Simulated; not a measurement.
Seebeck coefficient (μV/K, mean over directions) of n-type TlBr (Pm-3m) against carrier density, the program with PBEsol+D3BJ with spin-orbit coupling, rigid bands. Computed gap 0.63 eV; densities at which minority carriers matter at this gap, or further valleys turn the trend, are left out. Conductivity mass 0.27 mₑ (harmonic mean over directions), N_c = 3.5e18 cm⁻³ at 300 K.

| electron density | 300 K | 500 K |
|---|---|---|
| 1e18 cm⁻³ | -320 | -388 |
| 3e18 cm⁻³ | -231 | -295 |
| 1e19 cm⁻³ | -142 | [?] |
| 3e19 cm⁻³ | -80 | -124 |
| 1e20 cm⁻³ | -40 | [?] |
| 3e20 cm⁻³ | [?] | -40 |
| 1e21 cm⁻³ | -21 | -35 |

### Question
Some entries are withheld; supply them.

### Answer

- 1e19 cm⁻³, 500 K: -199
- 1e20 cm⁻³, 500 K: -65
- 3e20 cm⁻³, 300 K: -23

Rigid bands with a gap fixed in temperature, one relaxation time for all states, no polarons or phonon drag, and whether or not such doping can be reached. Geometry: cell and atoms relaxed with PBEsol+D3(BJ).
